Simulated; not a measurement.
A thermal frame of free sheet of monolayer 1H WS2, cell W16S32, with vacuum along z, from MD with PBE at 900 K. DFT level: PBE (plane waves, PAW).

```json
{
 "plane_wave_cutoff": "420 eV",
 "k-points": "Γ only",
 "Fermi-Dirac width": "0.078 eV",
 "spin": "not polarised; no spin-orbit coupling"
}
```

A check of the k-sampling: on the last frame of the same run a denser mesh moved the PBE forces by 0.039 eV/Å rms and the free energy by 18 meV/atom.

```xyz
48
Lattice="12.7496 0.0000 0.0000 -6.3748 11.0415 0.0000 0.0000 0.0000 16.1423" Properties=species:S:1:pos:R:3 pbc="T T T"
S      1.6355     1.3193     9.8769
S      1.7534     1.2350     6.4529
W      0.0893     2.1801     8.1037
S      0.0488     3.8992     9.7276
S      0.1290     3.9930     6.4673
W     -1.5149     4.8635     7.9732
S     -1.8189     6.8164     9.6075
S     -1.6751     6.6828     6.4567
W     -3.2308     7.6073     7.9902
S     -3.1051     9.5980     9.6474
S     -3.2144     9.4460     6.5337
W     -4.8060    10.4743     8.0794
S      4.6875     1.0980     9.7742
S      4.6265     1.0553     6.6144
W      3.1607     2.0641     8.2123
S      3.1168     3.9753     9.6494
S      3.3228     3.9830     6.5508
W      1.5619     4.9048     8.0621
S      1.6816     6.8102     9.9966
S      1.6673     6.8229     6.8278
W     -0.0746     7.6685     8.2952
S      0.1458     9.5818     9.6606
S      0.0438     9.2917     6.5218
W     -1.4545    10.3569     8.1110
S      7.8263     1.4803     9.9364
S      7.9219     1.3682     6.5324
W      6.3307     2.1512     8.1501
S      6.3928     3.8984     9.8915
S      6.4046     4.0486     6.7813
W      4.8377     4.8927     8.2848
S      4.9717     6.8399     9.7550
S      4.6851     6.7202     6.8576
W      3.1915     7.6627     8.4139
S      3.2042     9.6126     9.8199
S      3.2274     9.4003     6.7956
W      1.5907    10.4069     8.0780
S     11.3903     1.4139     9.6587
S     11.1182     1.3727     6.6424
W      9.6064     2.1855     8.2159
S      9.5958     3.9873     9.6679
S      9.5921     3.9670     6.5995
W      7.9503     4.9856     8.3091
S      7.9292     6.9472     9.6509
S      7.8592     6.8396     6.4901
W      6.4048     7.6897     8.1038
S      6.5446     9.4734     9.6810
S      6.2656     9.5754     6.5897
W      4.8789    10.5865     8.1886
```

Forces from the machine-learned potential CHGNet 0.3.0 on some atoms (eV/Å):

```
atom              Fx Fy Fz
----  --------------------
S1    -0.282 -0.808 -1.146
S2     -0.977 -0.043 0.580
W3      1.149 0.185 -0.639
S4     -0.123 1.297 -0.611
S5    -0.359 -0.033 -0.390
S16      0.193 0.085 1.174
S20    -0.567 0.003 -1.571
W27    -0.085 -0.583 1.106
S28    -0.157 0.640 -0.744
S32   -0.049 -0.117 -2.266
S35     0.277 0.673 -1.378
S38    0.446 -0.760 -0.998
W39   -1.264 -0.124 -0.023
W45    -0.335 0.885 -0.023
S47     0.496 0.352 -0.762
W48    -0.787 -1.054 0.789
```

Task: Give the DFT forces on the same atoms (eV/Å), the Kohn-Sham gap at the supercell's Γ point.

Result: 
| atom | Fx Fy Fz |
|---|---|
| S1 | -0.496 -1.187 -1.728 |
| S2 | -1.319 -0.001 1.012 |
| W3 | 1.517 0.424 -1.248 |
| S4 | -0.186 1.561 -1.052 |
| S5 | -0.506 -0.315 -0.472 |
| S16 | 0.226 0.045 0.762 |
| S20 | -0.749 0.469 -1.493 |
| W27 | -0.673 -0.614 1.544 |
| S28 | -0.133 0.777 -0.769 |
| S32 | 0.028 0.126 -2.425 |
| S35 | 0.738 0.601 -1.428 |
| S38 | 0.747 -0.907 -1.178 |
| W39 | -1.743 -0.508 -0.192 |
| W45 | -0.712 1.752 0.111 |
| S47 | 0.838 -0.022 -0.848 |
| W48 | -1.458 -1.920 1.128 |
- Kohn-Sham gap at the supercell's Γ point = 1.77 eV
